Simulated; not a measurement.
Take Mn$_{3}$SnC in the anti-perovskite structure (space group Pm-3m, No. 221; a = 3.8404 Å; ferromagnetic; a cell from a computed database, its experimental status unchecked) as the base. Axes: x, y, z lie along the cube axes.

Calculations: PBEsol/PAW, no spin-orbit coupling.

Modification: an isotropic linear strain of −1.01 %; the atoms relax in the strained cell.

Predict the stress tensor and what it implies for the stiffness.

Stress of the strained cell less that of the base (GPa, compression positive):
```
    7.8     0.0     0.0
    0.0     7.8     0.0
    0.0     0.0     7.8
```

Then B = −ΔP/(ΔV/V₀) with ΔV/V₀ = -0.0300 gives secant stiffness values (nonlinear terms included at this strain): B ≈ 261 GPa.

As a check, the harmonic strain energy −½ V₀ Δσ:ε is 8.4 meV/atom; the computed energy rise is 8.1 meV/atom.

The magnetic state is the one reached from the starting moments; the real material's order can differ, and small cells can't hold many antiferromagnetic ones. No phonon test of stability was made.
